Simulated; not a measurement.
A structure of TaS2 on TaS2 on TaS2 on TaS2 (TaS2 trigonal-prismatic (1H); facing atoms over hollows or bridges) off equilibrium:

```
CELL_PARAMETERS angstrom
      3.31285     0.00000     0.00000
     -1.65642     2.86901     0.00000
      0.00000     0.00000    39.86000
ATOMIC_POSITIONS crystal
  S  0.66667 0.33333 0.22579
  Ta 0.33333 0.66667 0.26518
  S  0.66667 0.33333 0.30457
  S  0.33333 0.66667 0.38234
  Ta 0.66667 0.33333 0.42173
  S  0.33333 0.66667 0.46111
  S  0.66667 0.33333 0.53889
  Ta 0.33333 0.66667 0.57827
  S  0.66667 0.33333 0.61766
  S  0.33333 0.66667 0.69543
  Ta 0.66667 0.33333 0.73482
  S  0.33333 0.66667 0.77421
```

Level of theory: PBE+D3(BJ) (plane waves to 420 eV, PAW). Scalar-relativistic, without spin–orbit coupling; the runs are not spin-polarised. Its k-point mesh 15×15×1, Fermi–Dirac width 0.05 eV. A dipole correction is on.

Problem. What forces act on the atoms (eV/Å, in the order given)?

Solution. 
| atom | Fx | Fy | Fz |
|---|---|---|---|
| S1 | 0.000 | 0.000 | 0.039 |
| Ta2 | 0.000 | 0.000 | 0.116 |
| S3 | 0.000 | 0.000 | -0.063 |
| S4 | 0.000 | 0.000 | 0.043 |
| Ta5 | 0.000 | 0.000 | 0.007 |
| S6 | 0.000 | 0.000 | -0.047 |
| S7 | 0.000 | 0.000 | 0.047 |
| Ta8 | 0.000 | 0.000 | -0.007 |
| S9 | 0.000 | 0.000 | -0.043 |
| S10 | 0.000 | 0.000 | 0.063 |
| Ta11 | 0.000 | 0.000 | -0.116 |
| S12 | 0.000 | 0.000 | -0.039 |
